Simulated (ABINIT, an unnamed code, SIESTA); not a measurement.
**One structure in several programs: LaCuSeO (P4/nmm, 8 atoms in the cell)**

Self-consistent single point.

```
LaCuSeO
1.0
    4.06951     0.00000     0.00000
    0.00000     4.06951     0.00000
    0.00000     0.00000     8.82454
La Cu Se O
2 2 2 2
Direct
  0.00000   0.50000   0.85998
  0.50000   0.00000   0.14002
  0.50000   0.50000   0.50000
  0.00000   0.00000   0.50000
  0.00000   0.50000   0.33079
  0.50000   0.00000   0.66921
  0.50000   0.50000   0.00000
  0.00000   0.00000   0.00000
```

Shared settings, as the unnamed code writes them: kpoints.mp_grid.grid = 1 1 1; scf.occupations.method = fixed. Potentials and cutoffs stand in the table.

```tsv
code	model	pressure (GPa)	largest force (eV/Å)	cutoff
ABINIT	PBEsol, PAW (JTH v2.0 PBE PAW, files made for PBE)	1.63	1.772	30 Ha
SIESTA	GGA PBEsol, numerical atomic orbitals TZP, PseudoDojo PBEsol standard norm-conserving potentials (rewritten from UPF to PSML)	5.48	2.149	grid 300 Ry
unnamed code	PBEsol, default PAW files made with PBE	1.06	1.758	default
```

Size of the force on each atom (eV/Å): Sizes of forces hide their directions.

```tsv
code	La1	La2	Cu3	Cu4	Se5	Se6	O7	O8
ABINIT	1.242	1.242	0.000	0.000	1.772	1.772	0.000	0.000
SIESTA	1.105	1.105	0.000	0.000	2.149	2.149	0.000	0.000
unnamed code	1.328	1.328	0.000	0.000	1.758	1.758	0.000	0.000
```

The spread over the programs that give each value: pressure within 4.42 GPa; largest force within 0.391 eV/Å.

SIESTA uses small atom-centred bases, whose incompleteness enters pressures, forces and empty levels differently from a plane-wave cutoff. The unnamed code's pressure is given at a fixed set of plane waves, as the other plane-wave codes print theirs; with its correction for the finite basis it is 1.27 GPa (the shift of 0.20 GPa shows how far the cutoff is from converged). In the pressure, SIESTA (by 4.13) lies more than 1 GPa from the median of the plane-wave programs. In the force vectors, SIESTA (by 0.384) lies more than 0.08 eV/Å from the median of the plane-wave programs.

On the base mesh (5 5 3) the same programs gave: the unnamed code pressure -4.37 GPa, gap on the mesh 1.432 eV; ABINIT pressure -3.78 GPa; SIESTA pressure 0.32 GPa.

The values differ from the base mesh's, so the mesh still matters here: the table compares the programs at equal settings.

The starting cell comes from a database of computed structures (which also holds hypothetical and non-ambient phases and stackings), without a prior relaxation at this level.

Left out of this page: CP2K (on another mesh).

Keys are those of the unnamed code.
